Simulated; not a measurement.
Data:

End structure of the (11-20) surface of bulk hexagonal BN (AA') in its 1x1 cell (cut with top plane 2 B + 2 N, bottom plane 2 B + 2 N), outermost plane spacing 1.25 Å in the ideal cut:

```xyz
40
Lattice="4.3413 0.0000 0.0000 0.0000 6.6210 0.0000 0.0000 0.0000 27.5000" Properties=species:S:1:pos:R:3 pbc="T T T"
B      3.8811     4.9658     8.3780
B      0.4602     1.6553     8.3780
N      3.5465     1.6553     8.0281
N      0.7948     4.9658     8.0281
B      1.4640     4.9658     9.2938
B      2.8773     1.6553     9.2938
N      1.4250     1.6553     9.3690
N      2.9163     4.9658     9.3690
B      3.6554     4.9658    10.6402
B      0.6859     1.6553    10.6402
N      3.5817     1.6553    10.6022
N      0.7596     4.9658    10.6022
B      1.4748     4.9658    11.8602
B      2.8665     1.6553    11.8602
N      1.4191     1.6553    11.8779
N      2.9222     4.9658    11.8779
B      3.6471     4.9658    13.1300
B      0.6942     1.6553    13.1300
N      3.5891     1.6553    13.1176
N      0.7522     4.9658    13.1176
B      1.4765     4.9658    14.3700
B      2.8648     1.6553    14.3700
N      1.4184     1.6553    14.3824
N      2.9229     4.9658    14.3824
B      3.6454     4.9658    15.6398
B      0.6959     1.6553    15.6398
N      3.5897     1.6553    15.6221
N      0.7516     4.9658    15.6221
B      1.4848     4.9658    16.8598
B      2.8565     1.6553    16.8598
N      1.4111     1.6553    16.8978
N      2.9302     4.9658    16.8978
B      3.6347     4.9658    18.2062
B      0.7066     1.6553    18.2062
N      3.5957     1.6553    18.1310
N      0.7456     4.9658    18.1310
B      1.7104     4.9658    19.1220
B      2.6309     1.6553    19.1220
N      1.3758     1.6553    19.4719
N      2.9655     4.9658    19.4719
```

Set-up: 40 atoms, B20N20, 11.3 Å thick at the start; mesh 6x4x1; 0.025 eV smearing; dipole correction on; all atoms relaxed; start symmetry kept, larger cells not searched; no spin, no spin-orbit, no U.

Question: What electron affinity (the ionisation potential less the bulk band gap) does the program with PBE with D3(BJ) dispersion give?

Answer: 3.41 eV

Question: Give the gap of the slab on its k-mesh at the level PBE with D3(BJ) dispersion.

Answer: 3.82 eV

Question: Give the highest filled level below the top vacuum level at the level PBE with D3(BJ) dispersion.

Answer: 7.29 eV

Question: What ionisation potential (bulk valence edge below the top vacuum level) does PBE with D3(BJ) dispersion give?

Answer: 7.64 eV
